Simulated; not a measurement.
# Co2P: tensor shear ε_xz = −0.43 %

Consider Co₂P (space group Pnma, No. 62; a = 5.415 Å, b = 3.470 Å, c = 6.527 Å; non-magnetic). Axes: x, y, z lie along a, b, c of the conventional cell.

One thing is altered: tensor shear ε_xz = −0.43 % (engineering shear γ = -0.0086), atoms relaxed at fixed cell.

Method: PBEsol, no spin-orbit coupling. k-mesh 7×11×6 (Γ-centred); smearing 0.05 eV (Fermi–Dirac).

```tsv
quantity	base	changed	shift
volume per atom	10.22 Å³	10.22 Å³	0.00 Å³
energy relative to the base (free energy F)	0 meV/atom	+0.2 meV/atom	+0.2 meV/atom
pressure (mean of the normal stresses, compression positive)	0.0 GPa	0.0 GPa	0.0 GPa
band gap	zero	zero	–
largest internal atomic displacement	–	0.012 Å	–
stress (xx, yy, zz, yz, xz, xy; compression positive) (rough)	–	(0.0, 0.0, 0.0, 0.0, 0.5, 0.0) GPa	–
```

Without a gap, meshes like the base's 7×11×6 leave anisotropic stresses uncertain by several tenths of a GPa, and small strain energies with them. Only the changed cell carries an imposed strain; the base is fully relaxed. No phonon test of stability was made. Seeded moments were not kept for the base. All final runs are without spin polarisation.
